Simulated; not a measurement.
Take Na in the bcc (W type) structure (space group Im-3m, No. 229; relaxed with 0.1 eV smearing) as the base.

```xyz
1
Lattice="-2.0867 2.0867 2.0867 2.0867 -2.0867 2.0867 2.0867 2.0867 -2.0867" Properties=species:S:1:pos:R:3 pbc="T T T"
Na     0.0000     0.0000     0.0000
```

Cartesian axes are those of the cell as printed.

Calculations: unnamed code, PBEsol, PAW, cutoff 420 eV, no spin-orbit coupling.

Strains are applied to the cell and any free atomic positions relax.

One change was made to it. Results:

```csv
quantity,base,after
energy relative to the base (free energy F),0 meV/atom,+1.2 meV/atom
shortest interatomic distance,3.614 Å,3.566 Å
```

**Question.** What was done to the base?
A) tensor shear ε_xy = +0.29 %
B) tensor shear ε_xy = +2.00 %
C) tensor shear ε_xy = +1.14 %

**Answer.** B, tensor shear ε_xy = +2.00 %. For comparison, the shortest interatomic distance in the other runs: tensor shear ε_xy = +0.29 % gives 3.607 Å; tensor shear ε_xy = +1.14 % gives 3.587 Å.

No phonon test of stability was made.
